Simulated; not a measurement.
Surface: Si(100) 2x1 dimer surface, one row of 4 dimers, 5 layers, bottom layer H-capped and fixed, every top atom capped by H; cell 7.7 x 15.3 Å; one H replaced by OH; about 5 Å thick over the host's atoms, 24 atoms held; the lower dihydride is canted and the layers over it are shifted sideways by a few tenths of an Å, alike in all states. All values below come from PBE-D3(BJ) (plane waves to 420 eV, PAW). k mesh 2 x 1 x 1. The slab states were run without spin polarisation. No spin-orbit coupling. Results hold for this slab, coverage and mesh. Electronic energies at 0 K: ends relaxed, saddle points by climbing-image NEB or a search from the band's top, no zero-point energy. The ends were relaxed from one prepared geometry each.

Step: HfCl4 exchanges a ligand with a surface O-H group and HCl forms.

Top of the path, atoms near the reaction:

```csv
atom,x (Å),y (Å),z (Å)
Si(34),4.052,8.345,7.565
O(63),4.674,8.498,9.144
H(64),5.722,9.412,9.456
Hf(a0),5.039,7.582,10.895
Cl(a1),6.711,9.835,10.381
Cl(a2),4.838,8.518,13.021
Cl(a3),6.800,6.090,10.653
Cl(a4),3.132,6.248,10.849
```

A partial Hessian moves only the atoms 34, 63, 64, a0, a1, a2, a3, a4; the rest stay at rest.

Task: What modes does it give at the top, and is this a first-order saddle within these atoms?

Result: 234i, 17, 21, 40, 43, 49, 61, 81, 96, 112, 125, 128, 180, 233, 357, 360, 365, 377, 386, 400, 696, 707, 843, 1553 cm^-1. One clearly imaginary mode, so it is.

Task: At the start the same atoms give 17, 17, 30, 42, 48, 59, 81, 98, 116, 124, 132, 192, 252, 305, 342, 350, 355, 357, 366, 383, 398, 696, 970, 3568 cm^-1. What is the zero-point correction to the barrier?

Result: Zero-point correction -0.13 eV, half the sum of the real modes at the top less that at the start, which turns the barrier of 0.57 eV into 0.44 eV.
